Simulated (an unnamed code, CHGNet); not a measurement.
**PbSe (Cmcm, No. 63, 4 atoms in the cell; start mp-1063670; structure type of a high-pressure phase, here relaxed at zero pressure): volume per atom by level of theory**

No measured value is used here.

```tsv
level (code)	value (Å³/atom)
CHGNet 0.3.0	31.39
PBE (unnamed code)	___
r²SCAN (unnamed code)	29.41
HSE06 (unnamed code)	29.45
```

### Question
Complete the blanks.

### Answer

- PBE (unnamed code), value (Å³/atom): 30.19

Density-functional levels without +SOC have no spin–orbit coupling. CHGNet 0.3.0, PBE, r²SCAN, HSE06: the relaxation could not lower the start's symmetry, so the cell can be a saddle point above a distorted one. K meshes differ between the levels. The unnamed code's density-functional and Hartree–Fock values are scalar-relativistic unless marked +SOC, with PAW data made under PBE.

Machine-learned potentials (CHGNet 0.3.0) are trained on DFT data: a solid inside that data is no test of them.

A start named mp-… is a Materials Project structure, which need not be a measured phase.
